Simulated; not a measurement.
Crystal: BeO (P6_3mc, wurtzite, 4 atoms a cell, 6.9 Å³ an atom); both levels run on this one cell.

Complex bands along the normal of (001) by the program (plane waves, PAW, no spin-orbit coupling). r2SCAN gives a gap of 8.51 eV and a slowest mid-gap decay of 0.487 1/Å.

Problem. What does PBE give on the same cell, and what does that do to the current through 2 nm?

Solution. Gap 7.66 eV, κ = 0.466 1/Å. The mid-gap transmission through 2 nm changes by exp(2 × 20 × (0.487 − 0.466)) = a factor of 2.3 against r2SCAN.

The program is a quantum-chemistry and plane-wave code.
